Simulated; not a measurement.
Functionals compared on the (100) surface of rock-salt TaC, Ti on all Ta sites of the top plane (bottom of the slab: a bare face, its two planes held), in the program (plane waves, PAW). The structure was relaxed with PBE; the other rows are single points on it. Cutoff 420 eV (500 eV for r2SCAN).

Slab: 12 atoms, 11.1 Å thick at the start; k 12x12x1, smearing 0.1 eV, dipole-corrected; 4 atoms held, the rest relaxed; held to the start's symmetry, so lower structures may exist; no spin, no spin-orbit, no U. In PBE it lies 0.48 eV a 1x1 cell over the lowest computed structure of the same composition (Ti on all Ta sites of the second plane). These notes are the PBE run's.

```
functional  work function of the top face (eV)  rough cost of the single point
----------  ----------------------------------  ------------------------------
PBE                                       4.05                               –
RPBE                                      3.88  around 80 core-seconds (rough)
r2SCAN                                    4.05   very roughly 2.4 core-minutes
```

The program is a code for electronic structure.
